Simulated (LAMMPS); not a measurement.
Quenches with several potentials: a melt of Cu (fcc) with 75 % of Cu sites Ni, cooled from 2290 K to 300 K at 1e+14 K/s, at zero pressure.

Models:
- EAM-type CuNi.eam.alloy: classical MD, pair style eam/alloy, file CuNi.eam.alloy (LAMMPS); Onat and Durukanoglu, J Phys Cond Matt, 26, 035404 (2014)
- EAM-type smf7: classical MD, pair style eam, the elements' _smf7.eam files (smf7) (LAMMPS); Foiles, Phys Rev B 32, 7685 (1985)
- EAM-type universal-3 set of Foiles, Baskes and Daw: classical MD, pair style eam, the elements' _u3.eam files (universal-3 set of Foiles, Baskes and Daw) (LAMMPS); Foiles et al, Phys Rev B, 33, 7983 (1986)

```json
[
 {"potential": "EAM-type CuNi.eam.alloy", "state": "glass", "density": "8.46 g/cm³ (one sample)", "coordination number of Cu by Ni": "10.2 (counted to 3.34 Å)", "most common Cu-Ni-Ni angle": "at the 3° bin centred on 58.5°, after smoothing over three bins (mean of all 96°)", "rough cost (ms per atom and simulated ps)": "1 to 3"},
 {"potential": "EAM-type smf7", "state": "glass", "density": "8.40 g/cm³ (one sample)", "coordination number of Cu by Ni": "9.2 (counted to 3.34 Å)", "most common Cu-Ni-Ni angle": "at the 3° bin centred on 58.5°, after smoothing over three bins (mean of all 98°)", "rough cost (ms per atom and simulated ps)": "1 to 3"},
 {"potential": "EAM-type universal-3 set of Foiles, Baskes and Daw", "state": "glass", "density": "8.53 g/cm³ (one sample)", "coordination number of Cu by Ni": "9.2 (counted to 3.22 Å)", "most common Cu-Ni-Ni angle": "at the 3° bin centred on 58.5°, after smoothing over three bins (mean of all 97°)", "rough cost (ms per atom and simulated ps)": "1 to 3"}
]
```

Costs are rough: whole-run CPU time with set-up and analysis, from shared machines, in bands a factor of about three wide.
